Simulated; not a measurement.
# C (diamond structure), cut as [110] fin, 3.48 nm by 1.01 nm, 6 periods a cell, H-ended

Calculation: PBE, support functions at accuracy medium on the grid of 420 eV (PAW).

Basis: localised support functions (accuracy medium) on a full density matrix. k-points: zone centre alone; occupations: fixed; spin polarisation not allowed. Scalar-relativistic, no spin-orbit coupling.

 The period along the axis is held at the bulk value.

Levels round the gap, from the highest filled one. The participation number counts the atoms that a level spreads over, the last column its weight on the ending and the atoms that carry it.

```json
[
 {"level": "filled, level 2243", "E (eV)": "-0.59", "participation number": "533", "weight": "0.04"},
 {"level": "filled, level 2244", "E (eV)": "-0.54", "participation number": "546", "weight": "0.12"},
 {"level": "filled, level 2245", "E (eV)": "-0.52", "participation number": "679", "weight": "0.14"},
 {"level": "filled, level 2246", "E (eV)": "-0.50", "participation number": "475", "weight": "0.14"},
 {"level": "filled, level 2247", "E (eV)": "-0.37", "participation number": "767", "weight": "0.20"},
 {"level": "filled, level 2248", "E (eV)": "-0.37", "participation number": "536", "weight": "0.11"},
 {"level": "filled, level 2249", "E (eV)": "-0.24", "participation number": "527", "weight": "0.04"},
 {"level": "filled, level 2250", "E (eV)": "0.00", "participation number": "511", "weight": "0.03"},
 {"level": "empty, level 2251", "E (eV)": "2.01", "participation number": "189", "weight": "0.95"},
 {"level": "empty, level 2252", "E (eV)": "2.10", "participation number": "206", "weight": "0.95"},
 {"level": "empty, level 2253", "E (eV)": "2.24", "participation number": "224", "weight": "0.95"},
 {"level": "empty, level 2254", "E (eV)": "2.41", "participation number": "217", "weight": "0.95"},
 {"level": "empty, level 2255", "E (eV)": "2.50", "participation number": "221", "weight": "0.94"},
 {"level": "empty, level 2256", "E (eV)": "2.50", "participation number": "118", "weight": "0.97"},
 {"level": "empty, level 2257", "E (eV)": "2.54", "participation number": "142", "weight": "0.95"},
 {"level": "empty, level 2258", "E (eV)": "2.54", "participation number": "142", "weight": "0.95"}
]
```
